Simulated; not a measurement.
Base system: KCl in the rock salt structure (space group Fm-3m, No. 225).

```
CELL_PARAMETERS angstrom
      0.00000     3.19072     3.19072
      3.19072     0.00000     3.19072
      3.19072     3.19072     0.00000
ATOMIC_POSITIONS crystal
  K  0.00000 0.00000 0.00000
  Cl 0.50000 0.50000 0.50000
```

Cartesian axes are those of the cell as printed.

The values are results of PBE (PAW, no spin-orbit coupling), not measurements.

Before the change:

The pressure comes out as 0.00 GPa and the band gap comes out as 5.05 eV. The electron mass is 0.45 mₑ (at Γ).

It is then changed as follows: the cell is stretched by 2.00 % along z with no lateral relaxation; the atoms relax in the strained cell.

### Question
Estimate the effect on the pressure, band gap and electron mass.

### Answer
The pressure (mean of the normal stresses, compression positive) goes from zero to -0.29 GPa; the band gap falls by 0.07 eV, from 5.05 eV to 4.98 eV; the electron mass goes from 0.45 mₑ (at Γ) to 0.46 mₑ (at Γ).

Effective masses come from finite differences of ±0.01 Å⁻¹. Gaps are Kohn–Sham eigenvalue differences; semilocal functionals usually give less than the measured gap. No phonon test of stability was made.
